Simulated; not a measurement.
Take a hypothetical non-molecular, metallic form of Br (space group I4/mmm, No. 139; a = 2.839 Å, c = 14.776 Å) as the base.

Level of theory: r2SCAN+rVV10, without spin-orbit coupling.

Perturbation: a free-standing slab of 1 layer (2 atoms) is cut normal to the stacking axis, with 15 Å of vacuum and the in-plane cell relaxed.

Question: What happens to the excess energy per area of both faces?

Answer: The excess energy per area of both faces (slab less bulk energy over the cell's area: twice a surface energy) is 0.17 J/m² (uncertain by up to 0.04 J/m²).

Question: Estimate the effect on the layer's space group.

Answer: The layer's space group (with vacuum) amounts to P4/nmm (No. 129).

Question: Predict the new thickness between the outermost nuclei.

Answer: The thickness between the outermost nuclei amounts to 3.52 Å.

Slab and bulk use different k-meshes, which limits the precision of the excess energy. No symmetry-breaking start was tried, so stability is untested. The base started from a black-phosphorus-type cell (Cmce) and relaxed to I4/mmm at this level; real solid bromine consists of Br₂ molecules.
